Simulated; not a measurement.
The Bader charge of Au in a series of structures.

Cell A: a layer of MoS2 (R3m), 76 atoms, hexagonal cell of 15.77 Å (215.3 Å²), symmetry P3m1 within 0.02 Å, 5.4 Å thick under 16 Å of vacuum, in-plane vectors held at the crystal's; planes from bottom to top: S25 | Mo25 | S25 | Au; added, foreign or displaced atoms, above the top plane: Au bound to 1 S at 2.33 Å; the host is a cell whose start was taken from, or built on, an entry of a structure database, and that this text hasn't matched to a measured one; spin state with PBE: net moment 1.0 μB a cell, k-point mesh 2×2×1.
```
CELL_PARAMETERS angstrom
     15.76564     0.00000     0.00000
     -7.88282    13.65344     0.00000
      0.00000     0.00000    21.04438
ATOMIC_POSITIONS crystal
  Mo 0.13333 0.06669 0.44682
  S  0.06661 0.13324 0.37224
  S  0.06662 0.13332 0.52131
  Mo 0.13318 0.26654 0.44670
  S  0.06657 0.33328 0.37221
  S  0.06657 0.33328 0.52123
  Mo 0.13318 0.46664 0.44670
  S  0.06661 0.53337 0.37224
  S  0.06662 0.53330 0.52131
  Mo 0.13333 0.66664 0.44682
  S  0.06668 0.73335 0.37232
  S  0.06666 0.73332 0.52134
  Mo 0.13333 0.86667 0.44683
  S  0.06668 0.93332 0.37232
  S  0.06666 0.93334 0.52134
  Mo 0.33336 0.06669 0.44682
  S  0.26669 0.13338 0.37233
  S  0.26674 0.13347 0.52130
  Mo 0.33340 0.26680 0.44678
  S  0.26645 0.33313 0.37211
  S  0.26647 0.33327 0.52131
  Mo 0.33305 0.46652 0.44643
  S  0.26645 0.53333 0.37211
  S  0.26647 0.53319 0.52131
  Mo 0.33340 0.66660 0.44678
  S  0.26669 0.73331 0.37233
  S  0.26674 0.73326 0.52130
  Mo 0.33336 0.86667 0.44682
  S  0.26665 0.93332 0.37232
  S  0.26668 0.93334 0.52134
  Mo 0.53333 0.06667 0.44675
  S  0.46663 0.13324 0.37224
  S  0.46670 0.13332 0.52131
  Mo 0.53336 0.26654 0.44670
  S  0.46667 0.33313 0.37211
  S  0.46681 0.33327 0.52131
  Mo 0.53348 0.46652 0.44643
  S  0.46667 0.53333 0.37176
  S  0.46667 0.53333 0.51963
  Mo 0.53348 0.66695 0.44643
  S  0.46667 0.73355 0.37211
  S  0.46681 0.73353 0.52131
  Mo 0.53336 0.86682 0.44670
  S  0.46663 0.93339 0.37224
  S  0.46670 0.93338 0.52131
  Mo 0.73335 0.06670 0.44672
  S  0.66667 0.13334 0.37221
  S  0.66672 0.13336 0.52125
  Mo 0.73335 0.26665 0.44672
  S  0.66672 0.33328 0.37221
  S  0.66672 0.33328 0.52123
  Mo 0.73346 0.46664 0.44670
  S  0.66687 0.53333 0.37211
  S  0.66673 0.53319 0.52131
  Mo 0.73320 0.66660 0.44678
  S  0.66687 0.73355 0.37211
  S  0.66673 0.73353 0.52131
  Mo 0.73346 0.86682 0.44670
  S  0.66672 0.93343 0.37221
  S  0.66672 0.93343 0.52123
  Mo 0.93333 0.06667 0.44675
  S  0.86666 0.13334 0.37221
  S  0.86664 0.13336 0.52125
  Mo 0.93330 0.26665 0.44672
  S  0.86666 0.33333 0.37221
  S  0.86664 0.33328 0.52125
  Mo 0.93333 0.46667 0.44675
  S  0.86676 0.53337 0.37224
  S  0.86668 0.53330 0.52131
  Mo 0.93331 0.66664 0.44682
  S  0.86662 0.73331 0.37233
  S  0.86653 0.73326 0.52130
  Mo 0.93331 0.86667 0.44682
  S  0.86676 0.93339 0.37224
  S  0.86668 0.93338 0.52131
  Au 0.46667 0.53333 0.63013
```

Cell B: a layer of MoS2 (R3m), 75 atoms, hexagonal cell of 15.77 Å (215.3 Å²), symmetry P1 within 0.02 Å, 3.6 Å thick under 16 Å of vacuum, in-plane vectors held at the crystal's; planes from bottom to top: S25 | Mo25 | AuS24, its two faces unlike (dipole correction applied); added, foreign or displaced atoms, above the top plane: Au bound to 3 Mo at 2.72–2.77 Å; the host is a cell whose start was taken from, or built on, an entry of a structure database, and that this text hasn't matched to a measured one; spin state with PBE: parallel moments, net moment 1.0 μB a cell, k-point mesh 2×2×1.
```
CELL_PARAMETERS angstrom
     15.76564     0.00000     0.00000
     -7.88282    13.65344     0.00000
      0.00000     0.00000    19.32013
ATOMIC_POSITIONS crystal
  Mo 0.13313 0.06693 0.48668
  S  0.06587 0.13280 0.40528
  S  0.06649 0.13355 0.56785
  Mo 0.13248 0.26612 0.48616
  S  0.06563 0.33311 0.40537
  S  0.06639 0.33328 0.56759
  Mo 0.13267 0.46659 0.48632
  S  0.06589 0.53332 0.40557
  S  0.06677 0.53332 0.56806
  Mo 0.13318 0.66653 0.48686
  S  0.06682 0.73351 0.40573
  S  0.06671 0.73339 0.56806
  Mo 0.13331 0.86679 0.48694
  S  0.06689 0.93355 0.40562
  S  0.06663 0.93368 0.56791
  Mo 0.33325 0.06694 0.48736
  S  0.26699 0.13367 0.40586
  S  0.26655 0.13424 0.56779
  Mo 0.33302 0.26790 0.48650
  S  0.26472 0.33166 0.40371
  S  0.26635 0.33409 0.56739
  Mo 0.32881 0.46366 0.48385
  S  0.26509 0.53322 0.40404
  S  0.26713 0.53213 0.56710
  Mo 0.33348 0.66559 0.48651
  S  0.26695 0.73342 0.40601
  S  0.26684 0.73256 0.56781
  Mo 0.33335 0.86666 0.48733
  S  0.26702 0.93361 0.40613
  S  0.26638 0.93328 0.56838
  Mo 0.53316 0.06682 0.48774
  S  0.46695 0.13403 0.40659
  S  0.46622 0.13360 0.56883
  Mo 0.53310 0.26733 0.48780
  S  0.46768 0.33500 0.40592
  S  0.46594 0.33560 0.56788
  Mo 0.53515 0.46866 0.48685
  S  0.46626 0.53343 0.40728
  Au 0.46491 0.53340 0.59031
  Mo 0.53680 0.66846 0.48583
  S  0.46756 0.73356 0.40544
  S  0.46704 0.73121 0.56736
  Mo 0.53334 0.86653 0.48735
  S  0.46689 0.93358 0.40640
  S  0.46637 0.93292 0.56871
  Mo 0.73315 0.06681 0.48732
  S  0.66621 0.13354 0.40645
  S  0.66661 0.13345 0.56871
  Mo 0.73303 0.26692 0.48757
  S  0.66608 0.33355 0.40658
  S  0.66667 0.33386 0.56876
  Mo 0.73330 0.46730 0.48744
  S  0.66603 0.53270 0.40523
  S  0.66696 0.53519 0.56849
  Mo 0.73272 0.66682 0.48640
  S  0.66713 0.73453 0.40447
  S  0.66740 0.73310 0.56833
  Mo 0.73372 0.86686 0.48692
  S  0.66634 0.93350 0.40616
  S  0.66688 0.93339 0.56834
  Mo 0.93311 0.06674 0.48678
  S  0.86600 0.13329 0.40581
  S  0.86673 0.13350 0.56818
  Mo 0.93280 0.26664 0.48690
  S  0.86591 0.33337 0.40605
  S  0.86676 0.33360 0.56837
  Mo 0.93309 0.46683 0.48709
  S  0.86623 0.53329 0.40594
  S  0.86695 0.53394 0.56832
  Mo 0.93340 0.66688 0.48688
  S  0.86676 0.73350 0.40558
  S  0.86651 0.73358 0.56761
  Mo 0.93341 0.86699 0.48670
  S  0.86668 0.93363 0.40554
  S  0.86696 0.93362 0.56801
```

Computed with an electronic-structure code (plane waves, PAW), the program's default PAW set, cutoff 420 eV. The structures are at rest with PBE+D3(BJ), within the held lattices; other levels are single points on them. Neutral cells; Fermi-Dirac smearing of at most 0.05 eV in the solids, energies taken to zero width. The lattices are those relaxed with PBE+D3(BJ), so at other levels the solids can be strained. Larger cells are relaxed from a start prepared with the learned potential CHGNet, on a coarser mesh till forces fall under 0.03 eV/Å, which some starts already meet. The structures are the rest points that the relaxations reached, not proven lowest. The runs are scalar-relativistic, without spin-orbit coupling. No Hubbard U is applied. Spin states are those reached from the starting moments, not proven ground states. Values are for these cell sizes. A dispersion term ran beside these levels; it doesn't touch the electrons. Electrons of density maxima off the nuclei are shared among the atoms. Mean over the atoms, with the range where they differ; positive means electrons lost.

Question: Predict the Bader charge of Au (e) of each cell with PBE.

Answer: 
```
cell    PBE
----  -----
A     -0.05
B     -0.20
```

With PBE the value of A exceeds that of B by 0.15 e.

The program is a code for electronic structure.
